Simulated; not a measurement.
Substrate model: beta-cristobalite SiO2(111) with single silanols, 2x2 cell, lowest Si atoms H-capped and held; cell 10.3 x 10.3 Å at 60°; in-plane lattice constant set by hand; about 7 Å thick over its heavy atoms, 24 atoms held. Level of theory: PBE-D3(BJ) (plane waves to 420 eV, PAW). Sampling: 1x1x1 k points. The slab states were run without spin polarisation. A thicker slab, a larger cell or a denser mesh can move such energies by a tenth of an eV or more. No zero-point or entropy terms are included. Relaxed states are local minima reached from one prepared geometry each.

End state of this step: AlCl3, bound to one O-H group, takes the H of a neighbouring group, which it binds too. Atoms near the product:

```csv
atom,x (Å),y (Å),z (Å)
Si(9),-2.920,1.318,6.754
Si(12),-3.310,4.453,7.572
O(18),-1.652,0.680,7.582
O(28),0.401,5.158,7.561
O(36),-3.201,2.848,7.368
H(49),-1.712,2.217,10.192
O(50),-3.192,5.052,9.170
H(51),-2.423,4.776,9.722
O(52),2.239,4.166,9.174
Al(a0),-4.335,6.565,9.858
Cl(a1),-0.845,3.176,10.198
Cl(a2),-5.751,5.426,10.973
Cl(a3),-2.746,7.430,11.009
```

Task: What energy does it take to move HCl into the gas, one a cell, with the surface relaxed behind it, and what are its closest contacts before it leaves?

Result: 0.37 eV. Hydrogen-bond contacts: Cl(a1)...H(51) 2.30 Å (weak).

Here AlCl3 is the monomer. The cristobalite slab is an idealised model of a hydroxylated silica surface, not a relaxed bulk phase.
